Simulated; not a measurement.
Take ZrSe$_{2}$ in the CdI2 type structure (space group P-3m1, No. 164; a = 3.7351 Å, c = 6.0315 Å; layered, stacked along the Cartesian z axis) as the base.

The layers are stacked with one layer a cell and no sideways shift, and relaxed. This is the base's own stacking, so the crystal is unchanged.

Levels (PAW): PBE-D3(BJ) (420 eV, spin-orbit coupling left out); HSE06 (420 eV, no SOC); HSE06+SOC (420 eV, noncollinear with spin-orbit coupling).

One geometry, relaxed with PBE-D3(BJ), under each level:

The valence-band top lists the three highest levels at Γ (Kramers pairs under SOC), from the VBM.

```json
[
 {"level": "PBE-D3(BJ)", "band gap": "under 0.05 eV", "valence-band top at Γ": "0.00, -0.11, -0.11 eV"},
 {"level": "HSE06", "band gap": "0.62 eV", "valence-band top at Γ": "0.00, -0.12, -0.12 eV"},
 {"level": "HSE06+SOC", "band gap": "…", "valence-band top at Γ": "…"}
]
```

### Question
Give the withheld HSE06+SOC results.

### Answer

- HSE06+SOC, band gap: 0.48 eV
- HSE06+SOC, valence-band top at Γ: 0.00, -0.09, -0.60 eV

Single points use the geometry relaxed with PBE-D3(BJ). HSE06 gaps are upper bounds (no full band path). The spin-orbit shifts are approximate. Relaxations started from symmetric cells, and stability against distortions was not tested. No dispersion term is included in some or all runs, though the crystal is layered or molecular. A zero or small gap at this level can be the functional's error rather than a property of the material.
